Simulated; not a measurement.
The structure below was relaxed with PBEsol, PAW, 420 eV (no SOC), at pressure 15 GPa.

```xyz
8
Lattice="-3.2218 3.2218 3.5515 3.2218 -3.2218 3.5515 3.2218 3.2218 -3.5515" Properties=species:S:1:pos:R:3 pbc="T T T"
Ag     0.0000     3.2218     1.7757
Ag     0.0000     0.0000     0.0000
Ga     3.2218     0.0000     1.7757
Ga     0.0000     0.0000     3.5515
Se     1.6109     1.7717    -0.8879
Se     1.6109     1.4501     2.6636
Se     4.6719     1.6109     0.8879
Se    -1.4501     1.6109     4.4394
```

Question: Find the space group and the Wyckoff positions.

Answer: Space group I-42d (No. 122); a = 6.444 Å, b = 6.444 Å, c = 7.103 Å, α = 90.00°, β = 90.00°, γ = 90.00°

```csv
atom,site,symmetry,x,y,z
Ag,4a,-4..,0.0000,0.0000,0.0000
Ga,4b,-4..,0.0000,0.0000,0.5000
Se,8d,.2.,0.2500,0.2250,0.3750
```

The mesh was chosen for an insulator and is coarse for the gapless case. From pressure 15 GPa on, the axis ratios lie over 15 % from the base's, so the cell there is far from its starting form. Load acts through the strain it causes; cell and atoms are relaxed under it. No phonon test of stability was made. Competing high-pressure phases were not computed. All final runs are without spin polarisation. The cell was made from GaAgSe$_{2}$ in the chalcopyrite structure (space group I-42d, No. 122) by this change: pressure 15 GPa.
